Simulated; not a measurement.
We consider CsCl-type TlI (high-temperature phase), described by PBE (PAW).

Settings: plane-wave cutoff 500 eV, scalar-relativistic PAW data made under PBE.

Computed at the level's own relaxed cell.

**Question.** Predict the equilibrium volume per atom and equilibrium lattice constant a.

**Answer.** 
- equilibrium volume per atom: 39.33 Å³/atom
- equilibrium lattice constant a: 4.285 Å

Note: the volume lies 6 % above that of the published cell.

Spin–orbit coupling is not included; it can shift volumes and moduli of such heavy elements.

Cost on a shared machine: roughly 24 core-seconds.

The program is an electronic-structure code.
